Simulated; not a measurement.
**WSi2, response to strain**

Consider WSi2 (space group I4/mmm, No. 139; a = 3.202 Å, c = 7.818 Å; relaxed with 0.1 eV smearing). Axes: x, y, z lie along a, b, c of the conventional cell.

Strains are applied to the cell and any free atomic positions relax; under biaxial strain the out-of-plane vector relaxes too.

Method: PBEsol/PAW, no spin-orbit coupling.

Candidates:
(a) biaxial strain −3.00 %, plane normal [001], relaxed out of plane
(b) biaxial strain −0.50 %, plane normal [001], relaxed out of plane
(c) biaxial strain −1.50 %, plane normal [001], relaxed out of plane
(d) biaxial strain −1.00 %, plane normal [001], relaxed out of plane

Notes on the quantities. energy relative to the base: free energy F.

Question: Order them by energy relative to the base, lowest first.

Answer: (b) biaxial strain −0.50 %, plane normal [001], relaxed out of plane (+1.1 meV/atom), (d) biaxial strain −1.00 %, plane normal [001], relaxed out of plane (+4.5 meV/atom), (c) biaxial strain −1.50 %, plane normal [001], relaxed out of plane (+10 meV/atom), (a) biaxial strain −3.00 %, plane normal [001], relaxed out of plane (+42 meV/atom)

Whether these cells are dynamically stable was not tested. All final runs are without spin polarisation.
